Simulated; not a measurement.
Starting geometry of a relaxation of a model of amorphous Si24O49Mn, as a machine-learned potential (CHGNet) left it. It is a model cell: composition and starting density were chosen by hand, and all elements were melted together.

```
CELL_PARAMETERS angstrom
     10.36516     0.00000     0.00000
      0.00000    10.36516     0.00000
      0.00000     0.00000    10.36516
ATOMIC_POSITIONS crystal
  Si 0.94043 0.94105 0.83771
  Si 0.58672 0.18734 0.13624
  Si 0.49713 0.24010 0.84589
  Si 0.73977 0.31290 0.66947
  Si 0.92368 0.66593 0.89819
  Si 0.30935 0.78384 0.56812
  Si 0.27160 0.44603 0.87068
  Si 0.41655 0.14839 0.37536
  Si 0.99697 0.17363 0.68202
  Si 0.73277 0.88593 0.61520
  Si 0.22491 0.95695 0.36791
  Si 0.47340 0.01657 0.64603
  Si 0.04853 0.77810 0.22701
  Si 0.21956 0.58020 0.60863
  Si 0.96869 0.28553 0.28957
  Si 0.06917 0.42743 0.05272
  Si 0.81095 0.11451 0.46805
  Si 0.00682 0.54579 0.42462
  Si 0.18037 0.20146 0.48492
  Si 0.79479 0.60280 0.62943
  Si 0.66945 0.45901 0.16578
  Si 0.52616 0.62534 0.18086
  Si 0.24867 0.62104 0.10038
  Si 0.77770 0.70265 0.13364
  O  0.14833 0.74425 0.10923
  O  0.86989 0.60528 0.76606
  O  0.70404 0.73035 0.60203
  O  0.86747 0.99745 0.96034
  O  0.00860 0.79789 0.87307
  O  0.85428 0.90365 0.70995
  O  0.51137 0.19737 0.99680
  O  0.37217 0.89545 0.65682
  O  0.12530 0.24890 0.62511
  O  0.09495 0.91570 0.28729
  O  0.29510 0.57949 0.95553
  O  0.88532 0.27853 0.72637
  O  0.63556 0.28052 0.78186
  O  0.18452 0.04216 0.49391
  O  0.57380 0.53252 0.05674
  O  0.65240 0.05015 0.15528
  O  0.48339 0.06838 0.49589
  O  0.89210 0.80281 0.19155
  O  0.71929 0.22322 0.53808
  O  0.50245 0.22111 0.26803
  O  0.32537 0.25364 0.45197
  O  0.36783 0.63324 0.57053
  O  0.93466 0.41890 0.36472
  O  0.04762 0.65874 0.32478
  O  0.79465 0.71207 0.97904
  O  0.03503 0.06073 0.78469
  O  0.37557 0.66257 0.18448
  O  0.16958 0.49547 0.15688
  O  0.57529 0.51317 0.28700
  O  0.63256 0.74626 0.18292
  O  0.90315 0.61161 0.51815
  O  0.32729 0.04664 0.28913
  O  0.75455 0.96543 0.47492
  O  0.29990 0.82871 0.41769
  O  0.94251 0.10645 0.55009
  O  0.16719 0.73266 0.62440
  O  0.10141 0.23383 0.35194
  O  0.72126 0.46330 0.62514
  O  0.99153 0.54539 0.97869
  O  0.43610 0.12567 0.75377
  O  0.16085 0.35829 0.94412
  O  0.40114 0.36439 0.84432
  O  0.98625 0.31887 0.13457
  O  0.69357 0.30884 0.13930
  O  0.21254 0.49354 0.73533
  O  0.85730 0.16904 0.32041
  O  0.80096 0.55077 0.17586
  O  0.61217 0.95653 0.68531
  O  0.14077 0.50358 0.49603
  Mn 0.83108 0.00937 0.14133
```

These are PBE, scalar-relativistic without spin-orbit coupling (plane waves to 420 eV, PAW) values and carry that method's errors. Sampling: the zone centre alone; Fermi-Dirac width 0.01 eV; collinear spin, started from moments on atoms; no Hubbard U, moments started parallel, and no other order was tried (at the end a net moment of 5.0 μB). The cell may change its shape at fixed volume.

Cut-offs for bonds: Si-Si 2.60 Å, Si-O 1.90 Å, Si-Mn 2.75 Å, O-O 1.58 Å, O-Mn 2.46 Å, Mn-Mn 3.06 Å. Two cations that share two anions don't count as bonded, nor two that share one unless they lie closer than Si-Si 2.38 Å, Si-Mn 2.68 Å, Mn-Mn 2.97 Å.

Question: What does the relaxation do?

Answer: The energy falls by 8 meV/atom in 13 steps, and the largest force component goes from 0.58 to 0.010 eV/Å. The run converged. Stress components of up to 0.7 GPa stay. Mean coordination at one set of cut-offs (metal atoms count anions alone where O, N, F or Cl are present): Si 4.00 to 4.00, O 2.02 to 2.02, Mn 3.00 to 3.00.

Question: Which 12 atoms move most, and how (Å, apart from the cell's own change and a common shift)?

Answer: 
```tsv
atom	dx	dy	dz
O26	0.34	-0.05	-0.15
O30	-0.17	0.19	0.27
O28	0.23	0.03	0.23
O73	-0.24	0.00	0.13
O40	-0.12	-0.03	0.25
O54	0.12	0.05	-0.24
O55	-0.14	0.14	-0.18
O49	0.10	-0.16	-0.17
O27	0.08	0.00	0.23
O51	0.11	0.14	-0.15
Mn74	-0.22	0.02	0.02
O42	0.08	-0.11	-0.16
```
